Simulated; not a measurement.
Wurtzite ZnTe (metastable phase) was calculated with LDA (PAW).

Settings: plane-wave cutoff 520 eV, 12×12×6 k mesh (along the axes of the cell as run), Fermi–Dirac smearing 0.01 eV, scalar-relativistic PAW data made under PBE.

Shape and atoms are relaxed at each volume.

Pressure at four volumes; x = ln(V/26.930 Å³). One pressure is withheld.

```
V (Å³/atom)        x  P (GPa)
-----------  -------  -------
25.853       -0.0408        ?
26.392       -0.0202     1.16
26.930        0.0000     0.00
28.008        0.0392    -1.98
```

Task: Pass a parabola P(x) through the three rows shown, estimate the bulk modulus and its pressure derivative near zero pressure, and predict the withheld pressure.

Result: Slopes between the rows: (0.00 − (1.16))/(0.0000 − (-0.0202)) = -57.43 and (-1.98 − (0.00))/(0.0392 − (0.0000)) = -50.51 GPa. Their difference over the span 0.0594 is c = 6.92/0.0594 = 116.5 GPa, so P(x) = 1.16 + (-57.43)(x − (-0.0202)) + 116.5 (x − (-0.0202))(x − (0.0000)). At the middle row B = −dP/dx = −[-57.43 + 116.5 × 0.0202] = 55.1 GPa, and B′ = dB/dP = 2c/B = 4.2. At x = -0.0408 the parabola gives 2.44 GPa; the run gives 2.47 GPa. The Birch–Murnaghan fit to the energies at all volumes has B0 = 55.1 GPa and B′ = 4.6.

Note: the bulk modulus comes from volumes at which shape and atoms were relaxed.

Spin–orbit coupling is not included.
